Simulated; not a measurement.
## HfO2: Te on a O site, symmetric start

The parent structure is a 24-atom supercell of HfO$_{2}$ in the fluorite structure (space group Fm-3m, No. 225; a = 5.098 Å) at its relaxed geometry.

Modification: one O atom is replaced by Te, atoms relaxed at fixed cell.

Calculations: PBE (PAW; 420 eV plane waves; spin-orbit coupling left out). Γ-centred 4×4×4 mesh, Fermi–Dirac width 0.01 eV.

The pressure goes from zero to 30.2 GPa and the gap of the supercell decreases by 1.48 eV (3.75 eV → 2.27 eV). The total moment of the cell is 0.0 μB and the energy gained by relaxation amounts to 7.21 eV. The mean distance from the defect site to its nearest host atoms grows by 0.235 Å (2.21 Å → 2.44 Å).

Final structure:

```yaml
crystal:
  lattice:
    - [0.00000, 5.09760, 5.09760]
    - [5.09760, 0.00000, 5.09760]
    - [5.09760, 5.09760, 0.00000]
  atoms:
    - { symbol: Hf, position: [0.98667, 0.98667, 0.98667] }
    - { symbol: Hf, position: [0.98667, 0.98667, 0.53998] }
    - { symbol: Hf, position: [0.98667, 0.53998, 0.98667] }
    - { symbol: Hf, position: [0.98921, 0.50360, 0.50360] }
    - { symbol: Hf, position: [0.53998, 0.98667, 0.98667] }
    - { symbol: Hf, position: [0.50360, 0.98921, 0.50360] }
    - { symbol: Hf, position: [0.50360, 0.50360, 0.98921] }
    - { symbol: Hf, position: [0.50360, 0.50360, 0.50360] }
    - { symbol: Te, position: [0.12500, 0.12500, 0.12500] }
    - { symbol: O, position: [0.11748, 0.11748, 0.63252] }
    - { symbol: O, position: [0.11748, 0.63252, 0.11748] }
    - { symbol: O, position: [0.11748, 0.63252, 0.63252] }
    - { symbol: O, position: [0.63252, 0.11748, 0.11748] }
    - { symbol: O, position: [0.63252, 0.11748, 0.63252] }
    - { symbol: O, position: [0.63252, 0.63252, 0.11748] }
    - { symbol: O, position: [0.62500, 0.62500, 0.62500] }
    - { symbol: O, position: [0.37500, 0.37500, 0.37500] }
    - { symbol: O, position: [0.38951, 0.38951, 0.86049] }
    - { symbol: O, position: [0.38951, 0.86049, 0.38951] }
    - { symbol: O, position: [0.38951, 0.86049, 0.86049] }
    - { symbol: O, position: [0.86049, 0.38951, 0.38951] }
    - { symbol: O, position: [0.86049, 0.38951, 0.86049] }
    - { symbol: O, position: [0.86049, 0.86049, 0.38951] }
    - { symbol: O, position: [0.87500, 0.87500, 0.87500] }
```

In so small a cell the defect repeats every few ångströms: this is an ordered compound, not a dilute defect. The defect started on the symmetric site and kept its symmetry, so it may sit on a saddle. With Hf and Te present, leaving out spin-orbit coupling can change the band edges. Starting moments died away, as expected for Te, which has as many valence electrons as O, in a closed-shell insulator. The defect cell is spin-polarised and ends with 0.0 μB. This is not the structure that HfO2 has at room temperature and ambient pressure.
